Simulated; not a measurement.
CdS (P6_3mc), PBEsol with spin-orbit coupling, rigid bands: Condition of this run: spin-orbit coupling switched on. band gap 1.08 eV, N_c = 1.17e18 cm⁻³ and N_v = 4.54e19 cm⁻³ at 300 K, conductivity masses along z (a = (4.12, 0.00, 0.00) Å; b = (-2.06, 3.57, 0.00) Å; c = (0.00, 0.00, 6.71) Å) of 0.127 mₑ (electrons) and 1.51 mₑ (holes). Take k_BT = 0.02585 eV.

Question: A film of it is 3 nm thick, with its normal along the direction named. Estimate the confinement energies in an infinite well.

Answer: ħ²π²/(2m t²) = 0.376 eV·nm²/(m/mₑ × t²) gives 329 meV for electrons and 27.7 meV for holes, so the gap would widen to about 1.44 eV. Finite barriers and nonparabolic bands lower this, and with several valleys or bands the heaviest mass along the normal sets the lowest level, not this average.

Question: What thermal injection velocity √(2k_BT/πm) limits a ballistic channel along the direction named?

Answer: 1.51e7 cm/s for electrons and 4.38e6 cm/s for holes, a ratio of √(m_h/m_e) = 3.45, for dilute carriers.

Question: Find the intrinsic carrier density and the intrinsic Fermi level.

Answer: n_i = √(N_c N_v) exp(−E_g/2k_BT) = 7.29e18 × exp(−20.89) = 6.2e9 cm⁻³. The level lies (k_BT/2) ln(N_v/N_c) = 47 meV from mid-gap (positive towards the conduction band). Each 0.1 eV added to the gap lowers n_i by a factor of 6.9.

Rigid, parabolic bands with the computed gap; masses take one relaxation time for all states.
